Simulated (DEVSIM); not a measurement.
Structure: Pd/Ta2O5/SiO2/p-Si capacitor, at 300 K.

```
layer (left to right)  material  thickness (nm)  Na (cm⁻³)
---------------------  --------  --------------  ---------
1                         Ta2O5            16.0          -
2                          SiO2            1.50          -
3                            Si             490     1.4e18
```

Metal gate on the left, work function 5.2 eV. Fixed charge at the semiconductor interface -1.1e11 cm⁻² (in units of +e); no interface traps.

Constants are typed, rounded textbook-type inputs, not results; the design itself was drawn at random and stands for no fabricated device. Values at 300 K.

| parameter | Ta2O5 | SiO2 | Si |
|---|---|---|---|
| gap (eV) | 4.4 | 9 | 1.124 |
| affinity (eV) | 3.3 | 0.9 | 4.05 |
| permittivity | 24 | 3.9 | 11.7 |
| Nc (cm⁻³) | - | - | 2.86e19 |
| Nv (cm⁻³) | - | - | 3.1e19 |

Model (solved in DEVSIM): 1D Poisson equation in equilibrium, Boltzmann statistics, complete ionisation; no quantum confinement or tunnelling. Metal contacts follow the ideal Schottky-Mott rule: no Fermi-level pinning, no interface dipoles.

Q: Tabulate band edges, carrier densities and field at 1.2 V on the gate.

A: Energies count from the Fermi level of the right contact; mesh points crowd at the junctions.

```
x (μm)    Ec (eV)  Ev (eV)  n (cm⁻³)  p (cm⁻³)  field (V/cm)
--------  -------  -------  --------  --------  ------------
0.000       0.700   -3.700     < 1e2     < 1e2        230000
0.001212    0.728   -3.672     < 1e2     < 1e2        230000
0.003362    0.778   -3.622     < 1e2     < 1e2        230000
0.007559    0.875   -3.525     < 1e2     < 1e2        230000
0.01307     1.003   -3.397     < 1e2     < 1e2        230000
0.01509     1.049   -3.351     < 1e2     < 1e2        230000
0.01615     3.494   -5.506     < 1e2     < 1e2       1400000
0.01699     3.614   -5.386     < 1e2     < 1e2       1400000
0.01776     0.547   -0.577    1.9e10     6.2e9        450000
0.01933     0.615   -0.509     1.3e9    8.7e10        420000
0.02263     0.741   -0.383     1.0e7    1.1e13        350000
0.03309     0.985   -0.139       800    1.5e17        120000
0.05153     1.044   -0.080     < 1e2    1.4e18          1200
0.08781     1.044   -0.080     < 1e2    1.4e18           ≈ 0
0.2065      1.044   -0.080     < 1e2    1.4e18           ≈ 0
0.3552      1.044   -0.080     < 1e2    1.4e18           ≈ 0
0.4356      1.044   -0.080     < 1e2    1.4e18           ≈ 0
0.4739      1.044   -0.080     < 1e2    1.4e18           ≈ 0
0.4956      1.044   -0.080     < 1e2    1.4e18           ≈ 0
0.5022      1.044   -0.080     < 1e2    1.4e18           ≈ 0
0.5056      1.044   -0.080     < 1e2    1.4e18           ≈ 0
0.5075      1.044   -0.080     < 1e2    1.4e18           ≈ 0
```
